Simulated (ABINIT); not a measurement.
**A self-consistent single point of KTeOF₃ (P2_1, 12 atoms in the cell) with ABINIT**

Level of theory: PBEsol, norm-conserving pseudopotentials (PseudoDojo nc-sr-04 PBEsol standard) (plane waves; ABINIT 10.0.3).

Input as run:

```
# KTeOF3, PseudoDojo nc-sr-04 PBEsol standard
pp_dirpath "./"
pseudos "K.upf, Te.upf, O.upf, F.upf"
acell 3*1.0 Angstrom
rprim
         5.4786300000   -0.0000000000    0.0000000000
        -0.0000000000    5.8883400000    0.0000000000
        -2.5494840000    0.0000000000    7.7352750000
natom 12
ntypat 4
znucl 19 52 8 9
typat 1 1 2 2 3 3 4 4 4 4 4 4
xcart
         5.5234726499    6.6584949238    4.5155077562
         0.0118110692    1.0948199595   10.1020434924
         0.4640412020    1.3114694626    3.0148699450
         5.0712425171    6.8751444269   11.6026813036
         2.4283969026    2.3588869114    5.6118240999
         3.1068868165    7.9225618757    9.0057271488
         3.3784694337    1.6893542662    0.5417264493
         2.1568142853    7.2530292305   14.0758247994
         4.2710989460    3.2632066401   11.9062878431
         1.2641847731    8.8268816044    2.7112634056
        -2.6028221672    5.4934613863    9.1652046329
         8.1381058862   11.0571363506    5.4523466158
ecut 84 Ry
occopt 3
tsmear 0.00183747
nband 65
kptopt 1
ngkpt 3 3 2
nshiftk 1
shiftk 0.5 0.5 0.5
nstep 80
toldfe 1.0e-09
prtwf 0
prtden 0
enunit 2
```

Output (repeated stretches shortened):

```
 Symmetries : space group P2_1 (#  4); Bravais mP (primitive monocl.)

 -outvars: echo values of preprocessed input variables --------
            acell      1.8897261329E+00  1.8897261329E+00  1.8897261329E+00 Bohr
             ecut      4.20000000E+01 Hartree
           enunit           2
              ixc     -116133
         kptrlatt        3    0    0      0    3    0      0    0    2
          kptrlen      3.07820895E+01
            natom          12
            nband          65
            ngfft          64      72      90
             nkpt           6
            nstep          80
             nsym           2
           ntypat           4
           occopt           3
            rprim      5.4786300000E+00 -0.0000000000E+00  0.0000000000E+00
                      -0.0000000000E+00  5.8883400000E+00  0.0000000000E+00
                      -2.5494840000E+00  0.0000000000E+00  7.7352750000E+00
           shiftk      5.00000000E-01  5.00000000E-01  5.00000000E-01
          spgroup           4
           toldfe      1.00000000E-09 Hartree
           tsmear      1.83747000E-03 Hartree
            typat      1  1  2  2  3  3  4  4  4  4  4  4
             xred      6.7725999704E-01  5.9838999957E-01  3.0890999865E-01
                       3.2273999859E-01  9.8389999571E-02  6.9108999698E-01
                       1.4079999939E-01  1.1785999949E-01  2.0624999910E-01
                       8.5919999625E-01  6.1785999949E-01  7.9374999653E-01
                       4.1320999820E-01  2.1198999908E-01  3.8390999832E-01
                       5.8678999744E-01  7.1198999908E-01  6.1608999730E-01
                       3.4356999850E-01  1.5181999934E-01  3.7059999836E-02
                       6.5642999713E-01  6.5181999934E-01  9.6293999579E-01
                       7.9157999654E-01  2.9325999872E-01  8.1451999644E-01
                       2.0841999909E-01  7.9325999872E-01  1.8547999919E-01
   [... lines left out ...]

== DATASET  1 ==================================================================

 Real(R)+Recip(G) space primitive vectors, cartesian coordinates (Bohr,Bohr^-1):
 R(1)= 10.3531103  0.0000000  0.0000000  G(1)=  0.0965893  0.0000000  0.0318351
 R(2)=  0.0000000 11.1273500  0.0000000  G(2)=  0.0000000  0.0898687  0.0000000
 R(3)= -4.8178265  0.0000000 14.6175513  G(3)=  0.0000000  0.0000000  0.0684109
 Unit cell volume ucvol=  1.6839811E+03 bohr^3
 Angles (23,13,12)=  9.00000000E+01  1.08241801E+02  9.00000000E+01 degrees

 getcut: wavevector=  0.0000  0.0000  0.0000  ngfft=  64  72  90
         ecut(hartree)=     42.000   => boxcut(ratio)=   2.00468

12 -116133 2 -1 2250                          pspcod,pspxc,lmax,lloc,mmax
     nproj     2     2     2     0

12 -116133 3 -1 1294                          pspcod,pspxc,lmax,lloc,mmax
     nproj     3     2     2     2

12 -116133 2 -1 936                           pspcod,pspxc,lmax,lloc,mmax
     nproj     2     2     1     0

12 -116133 2 -1 832                           pspcod,pspxc,lmax,lloc,mmax
     nproj     2     2     1     0

   1.37503796E+04                                ecore*ucvol(ha*bohr**3)

_setup2: Arith. and geom. avg. npw (full set) are   21896.222   21896.219
--- !BeginCycle
solver: {iscf: 7, nstep: 80, nline: 4, wfoptalg: 0, }
tolerances: {toldfe: 1.00E-09, }
...

     iter   Etot(hartree)      deltaE(h)  residm     vres2
 ETOT  1  -447.51655209819    -4.475E+02 6.203E-01 5.715E+03
 ETOT  2  -449.18824389117    -1.672E+00 1.618E-02 3.889E+03
 ETOT  3  -449.59888290882    -4.106E-01 5.655E-03 2.023E+03
 ETOT  4  -449.73758634526    -1.387E-01 2.166E-03 3.785E+02
 ETOT  5  -449.74830231274    -1.072E-02 1.532E-03 5.031E+01
 ETOT  6  -449.75369173025    -5.389E-03 9.325E-04 3.001E+01
   [... 7 lines left out ...]
 ETOT 14  -449.75495570443    -3.158E-08 1.275E-04 7.698E-05
 ETOT 15  -449.75495570856    -4.128E-09 8.356E-05 5.475E-05
 ETOT 16  -449.75495571179    -3.226E-09 1.630E-04 1.400E-06
 ETOT 17  -449.75495571192    -1.311E-10 1.069E-04 9.000E-07
 ETOT 18  -449.75495571194    -2.723E-11 2.055E-04 1.277E-07
 At SCF step   18, etot is converged :
  for the second time, diff in etot=  2.723E-11 < toldfe=  1.000E-09

 Cartesian components of stress tensor (hartree/bohr^3)
  sigma(1 1)=  4.65144525E-05  sigma(3 2)=  0.00000000E+00
  sigma(2 2)=  5.53036571E-05  sigma(3 1)= -7.04954460E-06
  sigma(3 3)=  7.06334911E-05  sigma(2 1)=  0.00000000E+00

 ----iterations are completed or convergence reached----

 reduced coordinates (array xred) for   12 atoms
       0.677259997041      0.598389999571      0.308909998648
       0.322739998591      0.098389999571      0.691089996977
       0.140799999387      0.117859999485      0.206249999096
       0.859199996246      0.617859999485      0.793749996529
       0.413209998197      0.211989999075      0.383909998320
       0.586789997435      0.711989999075      0.616089997304
       0.343569998500      0.151819999339      0.037059999836
       0.656429997133      0.651819999339      0.962939995788
       0.791579996542      0.293259998720      0.814519996439
       0.208419999090      0.793259998720      0.185479999186
       0.040369999824      0.493689997843      0.626999997255
       0.959629995809      0.993689997843      0.372999998370
 cartesian forces (eV/Angstrom) at end:
    1     -0.07288219769655     0.04438763699314     0.13884689097091
    2      0.07288219769655     0.04438763699314    -0.13884689097091
    3      0.37247918780087    -0.18193475018904     0.49952731405412
    4     -0.37247918780087    -0.18193475018904    -0.49952731405412
    5     -0.42998080294744    -0.13272946746483    -0.52700662205764
    6      0.42998080294744    -0.13272946746483     0.52700662205764
    7     -0.22035589973366    -0.03245758630403     0.02311342468046
    8      0.22035589973366    -0.03245758630403    -0.02311342468046
    9     -0.01075006978550     0.22828937767122    -0.02164139046679
   10      0.01075006978550     0.22828937767122     0.02164139046679
   11     -0.28635969893853     0.07444478929355     0.20142763371843
   12      0.28635969893853     0.07444478929355    -0.20142763371843
 frms,max,avg= 2.5376357E-01 5.2700662E-01   0.000E+00 -3.223E-05  0.000E+00 e/A
   [... lines left out ...]
 Fermi (or HOMO) energy (hartree) =   0.06487   Average Vxc (hartree)=  -0.29972
 Fermi (or HOMO) energy (eV) =   1.76519   Average Vxc (eV)=  -8.15589
   [... lines left out ...]
 -10.92520  -10.90985   -9.69916   -9.66401   -5.52008   -5.47217   -5.40484   -5.36743
  -4.52520   -4.07104   -3.84182   -3.79927   -3.27527   -3.13778   -3.04014   -2.97799
  -2.94379   -2.81433   -2.68633   -2.61072   -2.49314   -2.42182   -1.66246   -1.65083
  -0.99305   -0.89958   -0.80843   -0.71591    3.52665    3.83039    4.87172    5.03266
   5.30360    5.84040    7.15984    8.10090    8.62412    8.96434    9.06596    9.23852
   9.36375
 prteigrs : prtvol=0 or 1, do not print more k-points.

--- !EnergyTerms
comment             : Components of total free energy in Hartree
kinetic             :  2.53495663262533E+02
hartree             :  1.58534434371566E+02
xc                  : -1.02030635568538E+02
Ewald energy        : -2.29989853621618E+02
psp_core            :  8.16540013208092E+00
local_psp           : -4.65889443771452E+02
non_local_psp       : -7.20405205165163E+01
internal            : -4.49754955711944E+02
'-kT*entropy'       :  8.15357055487888E-15
total_energy        : -4.49754955711944E+02
total_energy_eV     : -1.22384547428150E+04
band_energy         : -5.52148415959766E+01
...

-Cartesian components of stress tensor (GPa)         [Pressure= -1.6912E+00 GPa]
- sigma(1 1)=  1.36850221E+00  sigma(3 2)=  0.00000000E+00
- sigma(2 2)=  1.62708949E+00  sigma(3 1)= -2.07404728E-01
- sigma(3 3)=  2.07810871E+00  sigma(2 1)=  0.00000000E+00

 Calculation completed.
```

The run converged in 18 iterations.

The starting cell comes from a database of computed structures (which also holds hypothetical and non-ambient phases and stackings), without a prior relaxation at this level.

Cost on one core of a shared machine: roughly 30 min.
